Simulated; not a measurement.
Unnamed-code run on Sr2TaNO3 (Immm, 7 atoms in the cell): self-consistent single point.

Method of the run: LDA (PW92) with spin-orbit coupling, PAW files made with PBE (plane waves; the unnamed code).

```xyz
7
Lattice="-2.0175 2.0447 6.3769 2.0175 -2.0447 6.3769 2.0175 2.0447 -6.3769" Properties=species:S:1:pos:R:3 pbc="T T T"
Sr     0.0000     0.0000     8.2233
Sr     0.0000     0.0000     4.5306
Ta     0.0000     0.0000     0.0000
N      0.0000     2.0447     0.0000
O      0.0000     0.0000    10.7028
O      0.0000     0.0000     2.0511
O      2.0175     0.0000     0.0000
```

Reference input (self-consistent single point, DFT, LDA (PW92), plane waves, PAW files made with PBE): basis.ecutwfc = 420 eV; kpoints.mp_grid.grid = 5 5 5; hamiltonian.xc = lda; hamiltonian.pseudopotentials = {kind: paw} (the program's default PAW files); scf.occupations.method = fixed. This run's input differs from it in these lines:

Unnamed-code input:
```diff
@@ -19,3 +19,6 @@
   xc: lda
-  pseudopotentials: { paw: { folder: ./paw }, kind: paw }
+  pseudopotentials: { paw: { folder: ./paw }, kind: paw_fr }
+magnetization:
+  noncollinear: true
+  spin_orbit: true
 scf:
```

The program printed (abridged):

```
SCF iter   1: F=—  HF=-18648.177817 eV  |F-HF|=—  |Δ(HF+E_count)|=         —  Δρ=9.64e-2  dr2=1.19e1  dr2_m=0.00e0 (ungated)  ethr=3.10e-3  |M|=0.00e0 ∫|m|=0.00e0 μB  |m|>n=0.0e0 m-floor=0.0e0 τ_xc=0.0e0  β_m=0.30  ⟨swp⟩=7.3  Hψ=4439  notcnv=0  defer=248
all-band conjugate gradients solve this SCF's bands
preconditioner: auto → Resta (q_TF=auto, 2.456 Å⁻¹)
spin=Noncollinear: Resta preconditioning applied to the charge; magnetization (m_x, m_y, m_z) channels mix plain (no charge-response kernel on spin).
   [... lines left out ...]
SCF iter   9: F=—  HF=-18645.177695 eV  |F-HF|=—  |Δ(HF+E_count)|=   2.69e-4  Δρ=2.08e-5  dr2=4.74e-7  dr2_m=0.00e0 (ungated)  ethr=3.50e-8  |M|=0.00e0 ∫|m|=0.00e0 μB  |m|>n=0.0e0 m-floor=0.0e0 τ_xc=0.0e0  β_m=0.91  ⟨swp⟩=2.6  Hψ=1465  notcnv=0  defer=260
SCF iter  10: F=-18645.177695 eV  HF=-18645.177695 eV  |F-HF|=2.41e-9  |Δ(HF+E_count)|=   3.01e-7  Δρ=3.83e-6  dr2=1.43e-8  dr2_m=0.00e0 (ungated)  ethr=1.79e-10  |M|=0.00e0 ∫|m|=0.00e0 μB  |m|>n=0.0e0 m-floor=0.0e0 τ_xc=0.0e0  ⟨swp⟩=21.6  Hψ=6980  notcnv=0
SCF 1 converged in 10 iterations: F = -18645.177695 eV  dr2 = 1.43e-8
Magnetization: |M| = 0.0000 μB,  M = (+0.0000, +0.0000, +0.0000) μB
Absolute magnetization: 0.0000 μB (∫|m|)
  site 0: m = (+0.0000, +0.0000, +0.0000) μB, |m| = 0.0000 μB  (R = 1.02 Å)
  site 1: m = (+0.0000, +0.0000, +0.0000) μB, |m| = 0.0000 μB  (R = 1.02 Å)
  site 2: m = (+0.0000, +0.0000, +0.0000) μB, |m| = 0.0000 μB  (R = 0.83 Å)
  site 3: m = (+0.0000, +0.0000, +0.0000) μB, |m| = 0.0000 μB  (R = 0.84 Å)
  site 4: m = (+0.0000, +0.0000, +0.0000) μB, |m| = 0.0000 μB  (R = 0.85 Å)
  site 5: m = (+0.0000, +0.0000, +0.0000) μB, |m| = 0.0000 μB  (R = 0.85 Å)
  site 6: m = (+0.0000, +0.0000, +0.0000) μB, |m| = 0.0000 μB  (R = 0.83 Å)
Free energy (F): -18645.177695 eV
Internal energy: -18645.177695 eV  (E = F + TS)
E sigma→0 (E₀):  -18645.177695 eV
   [... lines left out ...]
Fermi energy:    9.917612 eV
   [... lines left out ...]
  atom   7  O      0.00000000     0.00000000     0.00000000
--- Stress (GPa, compression-positive) ---
       -9.066138       0.000000       0.000000
        0.000000      -8.808570       0.000000
        0.000000       0.000000     -10.431231
  P = ⅓ Tr σ = -9.4353 GPa (-94.353 kbar)
  The stress holds the Pulay correction. Without it, at fixed plane waves, as pw.x and ABINIT print it: P = -9.8047 GPa
```

The run converged in 10 iterations. Against the reference run the pressure goes from -9.33 to -9.44 GPa, the largest force goes from 0.436 to 0.447 eV/Å and the gap on the mesh goes from 0.614 to 0.594 eV.

The starting cell comes from a database of computed structures (which also holds hypothetical and non-ambient phases and stackings), without a prior relaxation at this level. With a pressure of about -9 GPa the cell is away from its equilibrium volume at this level. The unnamed code's pressure includes its estimate of the finite-basis (Pulay) stress.

Cost on one core of a shared machine: roughly 40 s.
